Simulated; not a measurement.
Output of an unnamed-code run (abridged):

```
WARN dft: RAYON_NUM_THREADS=1 ignored (pool sized by the plan → 1); use --threads N
Pseudopotentials: kind: paw
Pseudopotential: Ta, paw, valence charge 13
Pseudopotential: W, paw, valence charge 14
Crystal: 4 atoms, lattice volume = 68.709 Å³
Basis set: ecut = 420 eV, 1363 PW (Γ)
Bands: 32, of which v1, the nominal top of the filled ones, is band 27 counted from 1 (26 counted from 0)
Symmetry: 8 space group operations
Space group: I4mm (ITA 107), of the structure as read, at distance tolerance 4.1e-5 Å
k-points: 40 of 343 (time reversal used)
PAW frozen core: Ta, regenerated for the run's functional, and the local potential with it
PAW frozen core: W, regenerated for the run's functional, and the local potential with it
Initial density: superposition of atomic densities (chi_scale 0.1, normalization cell, long waves kept (reshape's long-wave potential 0.00 eV rms))
Initial wavefunctions: pseudopotential atomic-orbital guess
Eigensolver: davidson
Functional: x = slater, c = lda
SCF iter   1: F=—  HF=-39184.152503 eV  |F-HF|=—  |Δ(HF+E_count)|=         —  Δρ=1.03e-1  dr2=1.79e1  ethr=3.10e-3  ⟨swp⟩=4.2  Hψ=4336  notcnv=0
all-band conjugate gradients solve this SCF's bands
preconditioner: auto → Kerker (q_TF=auto, 2.613 Å⁻¹)
SCF iter   2: F=—  HF=-39181.090251 eV  |F-HF|=—  |Δ(HF+E_count)|=    3.06e0  Δρ=2.75e-2  dr2=5.14e-1  ethr=3.10e-3  ⟨swp⟩=3.0  Hψ=2864  notcnv=0  defer=33
SCF iter   3: F=—  HF=-39180.953452 eV  |F-HF|=—  |Δ(HF+E_count)|=   1.37e-1  Δρ=1.38e-2  dr2=1.20e-1  ethr=9.70e-4  ⟨swp⟩=2.0  Hψ=1735  notcnv=0  defer=33
SCF iter   4: F=—  HF=-39180.918466 eV  |F-HF|=—  |Δ(HF+E_count)|=   3.50e-2  Δρ=4.22e-3  dr2=1.82e-2  ethr=2.26e-4  ⟨swp⟩=2.0  Hψ=1820  notcnv=0  defer=33
SCF iter   5: F=—  HF=-39180.914742 eV  |F-HF|=—  |Δ(HF+E_count)|=   3.72e-3  Δρ=8.59e-4  dr2=7.18e-4  ethr=3.44e-5  ⟨swp⟩=2.0  Hψ=1566  notcnv=0  defer=33
SCF iter   6: F=—  HF=-39180.914673 eV  |F-HF|=—  |Δ(HF+E_count)|=   6.90e-5  Δρ=3.44e-4  dr2=1.98e-4  ethr=1.35e-6  ⟨swp⟩=2.0  Hψ=1639  notcnv=0  defer=33
SCF iter   7: F=—  HF=-39180.914644 eV  |F-HF|=—  |Δ(HF+E_count)|=   2.94e-5  Δρ=3.80e-5  dr2=2.23e-6  ethr=3.74e-7  ⟨swp⟩=2.0  Hψ=1519  notcnv=0  defer=33
SCF iter   8: F=—  HF=-39180.914639 eV  |F-HF|=—  |Δ(HF+E_count)|=   4.68e-6  Δρ=5.84e-6  dr2=1.84e-8  ethr=1.89e-10  ⟨swp⟩=7.0  Hψ=5544  notcnv=0
SCF iter   9: F=-39180.914639 eV  HF=-39180.914639 eV  |F-HF|=1.17e-9  |Δ(HF+E_count)|=   3.70e-9  Δρ=1.57e-6  dr2=1.80e-9  ethr=3.47e-11  ⟨swp⟩=2.0  Hψ=3573  notcnv=0
SCF 1 converged in 9 iterations: F = -39180.914639 eV  dr2 = 1.80e-9
SCF converged after 9 iterations
Free energy (F): -39180.914639 eV
Harris-Foulkes:  -39180.914639 eV  (|F-HF|=1.17e-9)
Internal energy: -39180.885931 eV  (E = F + TS)
E sigma→0 (E₀):  -39180.900285 eV
Entropy (-TS):   -0.028708 eV (-7.177 meV/atom)
Fermi energy:    19.198661 eV
--- Per-component energies (eV) ---
  E_band       = -403.290025
  E_kinetic    = 1605.910801
  E_local      = -2189.270906  (includes V_loc(G=0)·N_el)
  E_nonlocal   = -37.072051
  E_hartree    = 821.152020
  E_xc         = -1222.346310
  E_vxc        = -934.878949  (∫ρ·V_xc dr)
  E_paw        = -32497.677594  (= ΣΔE_a)
  E_vpaw       = -490.284397  (= ΣTr[D̂ρ^β])
  E_aug_tail   = 0.000450  (compensation charges beyond the density's cutoff)
  E_ewald      = -5662.642582
  E_core_change = 1.060241  (= ΣΔE_core)
  E_smearing   = -0.028708  (= −TS)
  E_closure    = 0.000000  (closes the sum)
  Σ components = -39180.914639   (vs F -39180.914639, Δ=0.00e0)
--- Forces (eV/Å), atoms counted from 1 ---
  atom   1  Ta    -0.00000000    -0.00000000     0.25603638
  atom   2  Ta     0.00000000     0.00000000     0.25603638
  atom   3  Ta    -0.00000000     0.00000000    -0.60065768
  atom   4  W      0.00000000     0.00000000     0.08858919
  max |Σ_I F_I| component: 4.26e-6 eV/Å
--- Stress (GPa, compression-positive) ---
       -6.888495       0.000000      -0.000000
        0.000000      -6.888495       0.000000
       -0.000000       0.000000      -6.960142
  P = ⅓ Tr σ = -6.9124 GPa (-69.124 kbar)
  The stress holds the Pulay correction. Without it, at fixed plane waves, as pw.x and ABINIT print it: P = -6.9373 GPa
--- Band table (eV; the first three rows and the last of 40) ---
  k-point 0: bands = ["-53.9229", "-47.7749", "-47.6743", "-47.5948", "-18.1609", "-18.1609", "-18.1608", "-14.5342", "-14.5342", "-14.5205", "-14.3532", "-14.3436", "-14.3436", "-13.8253", "-13.8202", "-13.8202", "11.0714", "15.0130", "15.0188", [...]
  k-point 1: bands = ["-53.9228", "-47.7679", "-47.6758", "-47.6007", "-18.1625", "-18.1624", "-18.1610", "-14.5867", "-14.5665", "-14.5481", "-14.3156", "-14.3086", "-14.2480", "-13.8754", "-13.8228", "-13.8202", "11.4244", "15.2474", "15.2522", [...]
  k-point 2: bands = ["-53.9226", "-47.7494", "-47.6801", "-47.6155", "-18.1661", "-18.1660", "-18.1607", "-14.6197", "-14.6182", "-14.5769", "-14.2540", "-14.2511", "-14.1900", "-13.9324", "-13.8227", "-13.8199", "12.3935", "15.8988", "15.8991", [...]
  k-point 39: bands = ["-53.9223", "-47.6973", "-47.6857", "-47.6632", "-18.1830", "-18.1812", "-18.1495", "-14.7429", "-14.7312", "-14.3793", "-14.3348", "-14.1366", "-14.0998", "-14.0277", "-13.8059", "-13.7891", "14.5086", "14.7227", "15.3798", [...]
```

The structure:

```
CELL_PARAMETERS angstrom
      0.00000     3.25084     3.25084
      3.25084     0.00000     3.25084
      3.25084     3.25084     0.00000
ATOMIC_POSITIONS crystal
  Ta 0.25000 0.25000 0.25000
  Ta 0.75000 0.75000 0.75000
  Ta 0.50769 0.50769 0.49231
  W  0.00000 0.00000 0.00000
```

Q: What input produced this log?

A: Other spellings and defaults could give the same log, and not every line can be read from it. The input that was run (DFT, LDA (PW92), plane waves, PAW files made with PBE):

Unnamed-code input:
```yaml
crystal:
  lattice:
    - [0.000000, 3.250839, 3.250839]
    - [3.250839, 0.000000, 3.250839]
    - [3.250839, 3.250839, 0.000000]
  atoms:
    - { symbol: Ta, position: [0.250000, 0.250000, 0.250000] }
    - { symbol: Ta, position: [0.750000, 0.750000, 0.750000] }
    - { symbol: Ta, position: [0.507690, 0.507690, 0.492310] }
    - { symbol: W, position: [0.000000, 0.000000, 0.000000] }
basis:
  ecutwfc: 420.0
kpoints:
  mp_grid: { grid: [7, 7, 7] }
hamiltonian:
  xc: lda
  pseudopotentials: { paw: { folder: ./paw }, kind: paw }
scf:
  occupations: { method: gaussian, width: 0.1 }
output:
  forces: true
  eigenvalues: true
  stress: true
```

The starting cell comes from a database of computed structures (which also holds hypothetical and non-ambient phases and stackings), without a prior relaxation at this level. Its lattice was rescaled by up to half a per cent. One atom was moved a little off its site on purpose. Spin-orbit coupling is off. Spin polarisation is off. With a pressure of about -7 GPa the cell is away from its equilibrium volume at this level. The unnamed code's pressure includes its estimate of the finite-basis (Pulay) stress.

The unnamed code is a program for electronic structure.
